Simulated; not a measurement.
An input (Kohn–Sham DFT with the PBEsol functional, run with PAW and 420 eV plane waves, without spin-orbit coupling):

Input:
```yaml
crystal:
  lattice:
    - [2.8021457873, 0, 0]
    - [-1.4010728936, 2.4267294369, 0]
    - [0, 0, 9.3840638647]
  atoms:
    - { symbol: Li, position: [0.3333333333, 0.6666666667, 0.7585722754] }
    - { symbol: Li, position: [0.6666666667, 0.3333333333, 0.2585722754] }
    - { symbol: Co, position: [0.3333333333, 0.6666666667, 0.5002725757] }
    - { symbol: Co, position: [0.6666666667, 0.3333333333, 0.0002725757] }
    - { symbol: O, position: [0, 0, 0.3924750338] }
    - { symbol: O, position: [0, 0, 0.8924750338] }
    - { symbol: O, position: [0.3333333333, 0.6666666667, 0.1076101151] }
    - { symbol: O, position: [0.6666666667, 0.3333333333, 0.6076101151] }
basis: { ecutwfc: 420, ecutrho_ratio: 4, xc_grid: 2, fft_grid_basis: typed }
kpoints: { mp_grid: { grid: [13, 13, 4] } }
hamiltonian:
  xc: pbesol
  dispersion: none
  pseudopotentials: { kind: paw }
scf: { occupations: { method: fermi_dirac, width: 0.05 } }
relax: { f_tol: 0.01, max_steps: 60, cell: { stress_tol: 0.02, p_target: 0.3 } }
output: { forces: true, stress: true }
checkpoint: { write: state.ck, write_every: 1000 }
```

Q: Which symmetry and how many k-points will the program report, and about how many plane waves at Γ?

A: Space group P63mc (ITA 186) with 12 operations, k-points 63 of 676, and 1267 plane waves at Γ.

Load acts through the strain it causes; cell and atoms are relaxed under it. Stability against distortions was not tested. No Hubbard U is applied. All final runs are without spin polarisation. The cell was made from LiCoO2 (space group P6_3mc, No. 186; non-magnetic; a cell from a computed database, its experimental status unchecked) by this change: pressure 0.3 GPa.
